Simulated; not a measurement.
zinc blende BeTe, (110) cell, strained to AlAs (held in plane at the lattice of AlAs): strain +1.16 and +1.12 % in plane, -0.49 % along the normal after relaxing.

```yaml
crystal:
  lattice:
    - [4.05122, 0.00000, 0.00000]
    - [0.00000, 5.72716, 0.00000]
    - [0.00000, 0.00000, 3.98526]
  atoms:
    - { symbol: Be, position: [0.00000, 0.00087, 0.00000] }
    - { symbol: Te, position: [0.50000, 0.24913, 0.00000] }
    - { symbol: Be, position: [0.50000, 0.50087, 0.50000] }
    - { symbol: Te, position: [0.00000, 0.74913, 0.50000] }
```

Methods: PBE (plane waves to 420 eV, PAW); r2SCAN (plane waves to 500 eV, PAW); PBE with spin-orbit coupling (plane waves to 420 eV, PAW); HSE06 (plane waves to 420 eV, PAW); HSE06 with spin-orbit coupling (plane waves to 420 eV, PAW). Geometries and values that name no level are of the first. Values not marked SOC have no spin–orbit coupling. Its k-point mesh 8×6×8, Fermi–Dirac width 0.01 eV. HSE06 ran on meshes of its own (5×4×5, 4×3×4); its edges and gaps are taken over the mesh and over extra points off it, mostly where PBE has its edges.

All levels ran on one geometry.

```tsv
level	mesh	gap (eV)	valence edge over the mean potential (eV)	conduction edge (eV)
PBE	8×6×8	1.98	0.88	2.86
r2SCAN	8×6×8	2.33	0.72	3.05
HSE06	5×4×5	(withheld)	(withheld)	(withheld)
PBE+SOC	8×6×8	1.72	1.14	2.86
HSE06+SOC	4×3×4	(withheld)	(withheld)	(withheld)
```

**Question.** Some entries are withheld; supply them.

**Answer.** 
- HSE06, gap (eV): 2.65
- HSE06, valence edge over the mean potential (eV): 0.43
- HSE06, conduction edge (eV): 3.08
- HSE06+SOC, gap (eV): 2.38
- HSE06+SOC, valence edge over the mean potential (eV): 0.71
- HSE06+SOC, conduction edge (eV): 3.09
